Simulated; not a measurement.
**SiC, response to strain**

Base system: SiC in the wurtzite structure (space group P6_3mc, No. 186).

SiC is modelled in the hexagonal space group P6₃mc (No. 186), the wurtzite structure, Pearson symbol hP4. Cell: a = b = 3.0760 Å, c = 5.0478 Å, α = β = 90.00°, γ = 120.00°. Si on 2b is surrounded by 4 C at 1.883–1.897 Å (tetrahedral). C on 2b sees 4 Si at 1.883–1.897 Å (tetrahedral). (Neighbours: up to the widest gap in distance over summed covalent radii, below 1.35, at either atom.)

Strains are applied to the cell and any free atomic positions relax.

Level of theory: PBEsol, no spin-orbit coupling.

Notes on the quantities. pressure: mean of the normal stresses, compression positive.

```tsv
change	pressure	width of the top valence band	electron mass
base	0.00 GPa	3.93 eV	0.26 mₑ along c, 0.43 mₑ across (at K)
isotropic strain −3.00 %	24.24 GPa	4.16 eV	0.25 mₑ along c, 0.41 mₑ across (at K)
isotropic strain −2.40 %	18.66 GPa	4.10 eV	0.25 mₑ along c, 0.41 mₑ across (at K)
isotropic strain −1.80 %	13.47 GPa	4.04 eV	0.25 mₑ along c, 0.42 mₑ across (at K)
isotropic strain −1.20 %	8.64 GPa	4.03 eV	0.26 mₑ along c, 0.43 mₑ across (at K)
isotropic strain −0.60 %	4.16 GPa	3.98 eV	0.26 mₑ along c, 0.42 mₑ across (at K)
```

Masses are band curvatures over ±0.01 Å⁻¹ around the edge. Gaps are read on the SCF mesh and a high-symmetry path. Whether these cells are dynamically stable was not tested.
